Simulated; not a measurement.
Worked example: self-consistent single point of ZnO (P6_3mc, 4 atoms in the cell) in the unnamed code.

Method of the run: HSE06, default PAW files made with PBE (plane waves; the unnamed code).

```yaml
crystal:
  lattice:
    - [3.26228, 0.00000, 0.00000]
    - [-1.63114, 2.82522, 0.00000]
    - [0.00000, 0.00000, 5.26227]
  atoms:
    - { symbol: Zn, position: [0.66667, 0.33333, 0.50059] }
    - { symbol: Zn, position: [0.33333, 0.66667, 0.00059] }
    - { symbol: O, position: [0.66667, 0.33333, 0.87972] }
    - { symbol: O, position: [0.33333, 0.66667, 0.37972] }
```

Reference input (self-consistent single point, DFT, PBE0, plane waves, default PAW files made with PBE): basis.ecutwfc = 420 eV; kpoints.mp_grid.grid = 6 6 3; hamiltonian.xc = pbe0; hamiltonian.pseudopotentials = {kind: paw} (the program's default PAW files); scf.occupations.method = fixed. This run's input differs from it in these lines:

Unnamed-code input:
```diff
@@ -16,3 +16,3 @@
 hamiltonian:
-  xc: pbe0
+  xc: hse06
   pseudopotentials: { kind: paw }
```

The program printed (abridged):

```
   [... inner SCF lines left out ...]
SCF 1 stopped early in 3 iterations: F = -7773.695550 eV  dr2 = 1.31e-5
Functional: x = pbe(κ = 0.804, μ = 0.2195149727645171) + 0.25 (exact − pbe) at short range (hse, ω = 0.20786987370883472 Å⁻¹), c = pbe(β = 0.06672455060314922); HSE06 as pw.x's `hse` composes it (authors' and Libxc's form: `xc: wpbeh`)
Exchange kernel: α = 0.2500, screened, ω = 0.2079 Å⁻¹, Wigner–Seitz truncation, v(0) = 1040.5368 eV·Å³, q-mesh 6×6×3, nearest image of the exchange supercell L = 15.79 Å, pair-density grid 18×18×30, without the augmentation charges, whose exchange [...]
SCF 2 stopped early in 7 iterations: F = -7773.410204 eV  dr2 = 2.15e-6
hybrid outer 1: dexx = +2.508e-2 eV, tail = 9.33e-5 eV
Exchange kernel: α = 0.2500, screened, ω = 0.2079 Å⁻¹, Wigner–Seitz truncation, v(0) = 1040.5368 eV·Å³, q-mesh 6×6×3, nearest image of the exchange supercell L = 15.79 Å, pair-density grid 18×18×30, without the augmentation charges, whose exchange [...]
SCF 3 converged in 5 iterations: F = -7773.408899 eV  dr2 = 4.89e-9
hybrid outer 2: dexx = +1.561e-6 eV, tail = 4.09e-8 eV, Δε = 5.01e-3 eV (about 1.31e-4 eV left of the loop's levels), ΔF = 1.02e-3 eV/Å (tail 3.16e-4)
hybrid SCF converged: 2 outer / 12 inner (+3 warm-up), last move |dexx| = 1.56e-6 eV, tail = 4.09e-8 eV
Stability not checked (fock_operator)
Free energy (F): -7773.408898 eV
Frozen-core exchange: fock
Internal energy: -7773.408898 eV  (E = F + TS)
E sigma→0 (E₀):  -7773.408898 eV
Fermi energy:    5.674062 eV
--- Forces (eV/Å), atoms counted from 1 ---
  atom   1  Zn    -0.00000000     0.00000000    -0.01467293
  atom   2  Zn     0.00000000    -0.00000000    -0.01467293
  atom   3  O      0.00000000    -0.00000000     0.01466295
  atom   4  O      0.00000000     0.00000000     0.01466295
--- Stress (GPa, compression-positive) ---
       -2.033312       0.000000      -0.000000
        0.000000      -2.033312       0.000000
       -0.000000       0.000000      -2.292935
  P = ⅓ Tr σ = -2.1199 GPa (-21.199 kbar)
  The stress holds the Pulay correction. Without it, at fixed plane waves, as pw.x and ABINIT print it: P = -2.7409 GPa
```

The run converged, with 15 iterations in all over 3 SCF loops. Against the reference run the pressure goes from -2.36 to -2.12 GPa, the largest force hardly changes (0.014 to 0.015 eV/Å) and the gap on the mesh goes from 3.158 to 2.472 eV.

The starting cell comes from a database of computed structures (which also holds hypothetical and non-ambient phases and stackings), without a prior relaxation at this level. Its lattice was rescaled by a random factor within 2.5 % of one. The unnamed code's pressure includes its estimate of the finite-basis (Pulay) stress. Without the estimate this run gives -2.74 GPa.

Cost on one core of a shared machine: roughly 70 s.
